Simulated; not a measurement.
TlBiS2: energy against strain

TlBiS2 (R-3m, 27.856 Å³/atom and stress up to 0.01 GPa in the relaxed cell, c along z) under a strain ε along a direction in the basal plane (axis x), the other axes held. PBE in a plane-wave DFT program (PAW, default set), 420 eV, 9×9×9 Γ-centred mesh, Fermi-Dirac smearing 0.05 eV; ions are relaxed, or left where forces stay under 0.02 eV/Å, within the symmetry of each cell.

Here s stands for strain and y for E less E0.

```
strain (%)  E less E0 (meV/atom)
----------  --------------------
-3.00                          ?
-1.20                       0.99
-0.60                       0.25
0.00                        0.00
0.60                        0.24
1.20                        0.94
```

Problem. Fit y against s with a parabola, and predict the withheld value at s = -3.00.

Solution. Least squares gives y = 0.003 - 0.0183·s + 0.6687·s². Residuals (row less fit): 0.002, -0.005, -0.003, 0.007, -0.004; standard error 0.007 (degrees of freedom: 2). Twice the quadratic coefficient over the volume, 2 × 0.6687 meV × 10⁴ × 0.1602 / 27.856 Å³, is the elastic constant C11 = 76.9 ± 0.6 GPa (± standard error of the fit, which holds the terms cut off). At the withheld row, y = 0.003 - 0.0183 × (-3.0) + 0.6687 × (-3.0)² = 6.076 meV/atom. The calculation gives 6.35 meV/atom, 0.274 meV/atom above the prediction (4.3 % of the range of y in the table). The row lies outside the fitted rows, so this is an extrapolation. From the scatter of the fitted rows alone, a prediction at this place has a standard error of 0.046 meV/atom, so the miss is 6.0 times that.

A polynomial of degree 3 through the 10 other runs of the series gives 6.35 there, so most of the miss is curvature that the fit leaves out. The start is a measured cell from the literature; how it stands against other phases or cation orders wasn't checked. Spin-orbit coupling is left out, which can shift these values for the heavy elements here. Rows are the converged runs of the series near zero and its far end, less any whose ions stayed unrelaxed beside relaxed ones; series whose fitted rows scatter by over a few per cent of the range, as at a crossing or softening among them, aren't shown in this form. Most that stay on the fit to the last digits aren't either.
